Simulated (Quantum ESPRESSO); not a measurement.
Output of a Quantum ESPRESSO run (abridged):

```
     Message from routine setup:
     using ibrav=0 with symmetry is DISCOURAGED, use correct ibrav instead
     G-vector sticks info
     --------------------
     sticks:   dense  smooth     PW     G-vecs:    dense   smooth      PW
     Sum        1975    1573    497               108831    77775   13615

     bravais-lattice index     =            0
     lattice parameter (alat)  =      19.2900  a.u.
     unit-cell volume          =    2277.8183 (a.u.)^3
     number of atoms/cell      =           36
     number of atomic types    =            4
     number of electrons       =       176.00
     number of Kohn-Sham states=          106
     kinetic-energy cutoff     =      40.0000  Ry
     charge density cutoff     =     200.0000  Ry
     scf convergence threshold =      1.0E-08
     mixing beta               =       0.7000
     number of iterations used =            8  plain     mixing
     Exchange-correlation=  SLA  PZ   NOGX NOGC
                           (   1   1   0   0   0   0   0)

     crystal axes: (cart. coord. in units of alat)
               a(1) = (   0.985705  -0.168480   0.000000 )
               a(2) = (   0.985705   0.168480   0.000000 )
               a(3) = (  -0.282647   0.000000   0.955425 )

     reciprocal axes: (cart. coord. in units 2 pi/alat)
               b(1) = (  0.507251 -2.967711  0.150062 )
               b(2) = (  0.507251  2.967711  0.150062 )
               b(3) = ( -0.000000  0.000000  1.046655 )

     ./na_lda_v1.5.uspp.F.UPF
     Pseudo is Ultrasoft, Zval =  9.0
     Using radial grid of  819 points,  5 beta functions with:
     Q(r) pseudized with  8 coefficients,  rinner =    1.250   1.250   1.250
                                                       1.250   1.250

     ./c_lda_v1.2.uspp.F.UPF
     Pseudo is Ultrasoft + core correction, Zval =  4.0
     Using radial grid of  721 points,  4 beta functions with:
   [... lines left out ...]
        k(    2) = (   0.0000000   0.0000000  -0.5233275), wk =   0.0625000
        k(    3) = (   0.1268128   0.7419276   0.0375155), wk =   0.2500000
        k(    4) = (   0.1268128   0.7419276  -0.4858120), wk =   0.2500000
        k(    5) = (  -0.2536256  -1.4838553  -0.0750310), wk =   0.1250000
        k(    6) = (  -0.2536256  -1.4838553  -0.5983585), wk =   0.1250000
        k(    7) = (   0.2536256   0.0000000   0.0750310), wk =   0.1250000
        k(    8) = (   0.2536256   0.0000000  -0.4482965), wk =   0.1250000
        k(    9) = (  -0.1268128  -2.2257829  -0.0375155), wk =   0.2500000
        k(   10) = (  -0.1268128  -2.2257829  -0.5608430), wk =   0.2500000
        k(   11) = (   0.0000000  -1.4838553   0.0000000), wk =   0.1250000
        k(   12) = (   0.0000000  -1.4838553  -0.5233275), wk =   0.1250000
        k(   13) = (  -0.5072511   0.0000000  -0.1500621), wk =   0.0625000
        k(   14) = (  -0.5072511   0.0000000  -0.6733895), wk =   0.0625000

     Dense  grid:   108831 G-vectors     FFT dimensions: (  90,  90,  90)

     Smooth grid:    77775 G-vectors     FFT dimensions: (  80,  80,  80)

     Initial potential from superposition of free atoms

     starting charge     175.9666, renormalised to     176.0000
     Self-consistent Calculation

     iteration #  1     ecut=    40.00 Ry     beta= 0.70
     Davidson diagonalization with overlap

---- Real-time Memory Report at c_bands before calling an iterative solver
           420 MiB given to the printing process from OS
           404 MiB allocation reported by mallinfo(arena+hblkhd)
------------------
     ethr =  1.00E-02,  avg # of iterations =  6.1

     total energy              =   -1144.46456114 Ry
     estimated scf accuracy    <       4.77217219 Ry

     iteration #  2     ecut=    40.00 Ry     beta= 0.70
     Davidson diagonalization with overlap

---- Real-time Memory Report at c_bands before calling an iterative solver
           620 MiB given to the printing process from OS
           453 MiB allocation reported by mallinfo(arena+hblkhd)
------------------
     ethr =  2.71E-03,  avg # of iterations =  2.2

     total energy              =   -1145.79434569 Ry
     estimated scf accuracy    <       3.53413575 Ry

     iteration #  3     ecut=    40.00 Ry     beta= 0.70
   [... lines left out ...]
------------------
     ethr =  2.01E-03,  avg # of iterations =  2.0

     total energy              =   -1146.41744925 Ry
     estimated scf accuracy    <       0.06439082 Ry

   [... 6 blocks of this kind left out ...]

     iteration # 10     ecut=    40.00 Ry     beta= 0.70
     Davidson diagonalization with overlap

---- Real-time Memory Report at c_bands before calling an iterative solver
           640 MiB given to the printing process from OS
           472 MiB allocation reported by mallinfo(arena+hblkhd)
------------------
     ethr =  7.43E-10,  avg # of iterations =  2.0

     total energy              =   -1146.44262834 Ry
     estimated scf accuracy    <       0.00000007 Ry

     iteration # 11     ecut=    40.00 Ry     beta= 0.70
     Davidson diagonalization with overlap

---- Real-time Memory Report at c_bands before calling an iterative solver
           641 MiB given to the printing process from OS
           472 MiB allocation reported by mallinfo(arena+hblkhd)
------------------
     ethr =  3.84E-11,  avg # of iterations =  2.0
     End of self-consistent calculation

          k = 0.0000 0.0000 0.0000 (  9773 PWs)   bands (ev):

   -46.3388 -46.3387 -46.3385 -46.3385 -46.2505 -46.2505 -20.0589 -20.0158
   -19.8221 -19.8017 -18.9292 -18.9278 -18.9074 -18.8973 -18.8929 -18.8709
   -18.8698 -18.8359 -18.8358 -18.8354 -18.8352 -18.8145 -18.8099 -18.7969
   -18.7510 -18.7344 -18.7332 -18.7331 -17.4664 -17.3166 -17.1668 -17.0526
   -16.7837 -16.7132 -16.4529 -16.3769 -16.3523 -16.3390 -16.2472 -16.1917
    -7.0865  -6.9079  -6.2025  -5.7730  -5.5818  -5.3942  -5.1967  -4.8964
    -4.6248  -4.1958  -4.1140  -3.9397  -3.9138  -3.8617  -3.4467  -3.4259
    -3.2666  -3.2149  -3.1534  -3.1460  -2.2809  -1.8696  -1.6675  -1.6326
    -1.5021  -1.4883  -0.3885   0.0207   0.1306   0.2266   0.3132   0.3934
     0.4063   0.4476   0.4953   0.5076   0.5177   0.6712   0.7062   0.7469
     0.9038   0.9195   0.9519   1.0000   1.5356   1.6324   1.9504   2.0912
     6.7315   7.9324   7.9770   8.2072   8.3235   8.5436   8.6074   8.7261
     8.7901   9.0749   9.9092  10.4723  10.6364  10.7633  11.7272  11.8071
    11.9585  12.1616

     occupation numbers
     1.0000   1.0000   1.0000   1.0000   1.0000   1.0000   1.0000   1.0000
     1.0000   1.0000   1.0000   1.0000   1.0000   1.0000   1.0000   1.0000
     1.0000   1.0000   1.0000   1.0000   1.0000   1.0000   1.0000   1.0000
     1.0000   1.0000   1.0000   1.0000   1.0000   1.0000   1.0000   1.0000
     1.0000   1.0000   1.0000   1.0000   1.0000   1.0000   1.0000   1.0000
     1.0000   1.0000   1.0000   1.0000   1.0000   1.0000   1.0000   1.0000
     1.0000   1.0000   1.0000   1.0000   1.0000   1.0000   1.0000   1.0000
     1.0000   1.0000   1.0000   1.0000   1.0000   1.0000   1.0000   1.0000
     1.0000   1.0000   1.0000   1.0000   1.0000   1.0000   1.0000   1.0000
     1.0000   1.0000   1.0000   1.0000   1.0000   1.0000   1.0000   1.0000
     1.0000   1.0000   1.0000   1.0000   1.0000   1.0000   1.0000   1.0000
     0.0000   0.0000   0.0000   0.0000   0.0000   0.0000   0.0000   0.0000
     0.0000   0.0000   0.0000   0.0000   0.0000   0.0000   0.0000   0.0000
     0.0000   0.0000

   [... lines left out ...]
     the Fermi energy is     4.6725 ev
!    total energy              =   -1146.44262815 Ry
   [... lines left out ...]

     convergence has been achieved in  11 iterations

     Forces acting on atoms (cartesian axes, Ry/au):

     atom    1 type  1   force =     0.00000000   -0.00008000    0.00000000
     atom    2 type  1   force =     0.00000000    0.00008000    0.00000000
     atom    3 type  1   force =     0.00196604   -0.00028132   -0.00100409
     atom    4 type  1   force =    -0.00196604   -0.00028132    0.00100409
     atom    5 type  1   force =    -0.00196604    0.00028132    0.00100409
     atom    6 type  1   force =     0.00196604    0.00028132   -0.00100409
   [... 25 lines left out ...]
     atom   32 type  4   force =    -0.09896841    0.02530299   -0.01310005
     atom   33 type  4   force =    -0.09896841   -0.02530299   -0.01310005
     atom   34 type  4   force =     0.09896841   -0.02530299    0.01310005
     atom   35 type  4   force =     0.00000000    0.00000000    0.00000000
     atom   36 type  4   force =     0.00000000    0.00000000    0.00000000

     Total force =     0.429299     Total SCF correction =     0.000151

          total   stress  (Ry/bohr**3)                   (kbar)     P=       48.46
   0.00048460   0.00000000   0.00001960           71.29        0.00        2.88
   0.00000000  -0.00001743   0.00000000            0.00       -2.56        0.00
   0.00001960   0.00000000   0.00052116            2.88        0.00       76.67

   JOB DONE.
```

### Question
What input produced this log?

### Answer
Other spellings and defaults could give the same log, and not every line can be read from it. The input that was run (DFT, LDA (PZ), plane waves, GBRV 1.5 ultrasoft (LDA) pseudopotentials):

```fortran
&control
    calculation = 'scf',
    prefix = 'Na3H5(CO4)2',
    outdir = './tmp',
    pseudo_dir = './',
    verbosity = 'high',
    tprnfor = .true.,
    tstress = .true.,
/
&system
    ibrav = 0,
    nat = 36,
    ntyp = 4,
    ecutwfc = 40,
    ecutrho = 200,
    occupations = 'smearing',
    smearing = 'fermi-dirac',
    degauss = 0.0073499,
/
&electrons
    conv_thr = 1e-8,
    mixing_beta = 0.7,
/
ATOMIC_SPECIES
Na    22.9898  na_lda_v1.5.uspp.F.UPF
C     12.0110  c_lda_v1.2.uspp.F.UPF
O     15.9990  o_lda_v1.2.uspp.F.UPF
H      1.0080  h_lda_v1.4.uspp.F.UPF
ATOMIC_POSITIONS bohr
Na   17.6511923748    1.6110806927    4.6075373235
Na   14.9250611842   -1.6110806927   13.8226119706
Na   22.4176541396   -2.1866523676    7.8534552172
Na   12.8847306099   -2.1866523676    1.3616194298
Na   10.1585994193    2.1866523676   10.5766940769
Na   19.6915229490    2.1866523676   17.0685298643
C    21.9895408981   -1.5259311846    1.9014385027
C    13.3128438514   -1.5259311846    7.3136361444
C    10.5867126608    1.5259311846   16.5287107915
C    19.2634097075    1.5259311846   11.1165131498
O    24.2015739696   -0.6600711867    1.8798752280
O    11.1008107799   -0.6600711867    7.3351994191
O     8.3746795893    0.6600711867   16.5502740661
O    21.4754427790    0.6600711867   11.0949498751
O    15.6922579881   -2.4062860988   18.2132264369
O    14.1578643802   -2.4062860988    9.4319975043
O    16.8839955708    2.4062860988    0.2169228572
O    18.4183891787    2.4062860988    8.9981517899
O    20.6404606496   -1.6013307491    3.8329181487
O    14.6619241000   -1.6013307491    5.3821564984
O    11.9357929094    1.6013307491   14.5972311454
O    17.9143294590    1.6013307491   13.0479927958
O    25.1501730055    1.0765887805    6.5198496143
O    10.1522117440    1.0765887805    2.6952250328
O     7.4260805534   -1.0765887805   11.9102996799
O    22.4240418149   -1.0765887805   15.7349242614
H    24.8806040376    0.6105414729    4.7855725657
H    10.4217807120    0.6105414729    4.4295020813
H     7.6956495214   -0.6105414729   13.6445767284
H    22.1544728470   -0.6105414729   14.0006472128
H    26.8866354075    1.4988913408    6.6995435699
H     8.4157493421    1.4988913408    2.5155310772
H     5.6896181515   -1.4988913408   11.7306057242
H    24.1605042169   -1.4988913408   15.9146182170
H     0.0000000000    0.0000000000    0.0000000000
H    -2.7261311906    0.0000000000    9.2150746471
K_POINTS automatic
4 4 2  0 0 0
CELL_PARAMETERS angstrom
  10.0619120000    -1.7198160000     0.0000000000
  10.0619120000     1.7198160000     0.0000000000
  -2.8852130000     0.0000000000     9.7528150000
```

The starting cell comes from a database of published, mostly measured structures (it also holds non-ambient and calculated ones), without a prior relaxation at this level. Its lattice was rescaled by a random factor within 2.5 % of one. With a pressure of about 5 GPa the cell is away from its equilibrium volume at this level. Forces in this geometry exceed 1 eV/Å.
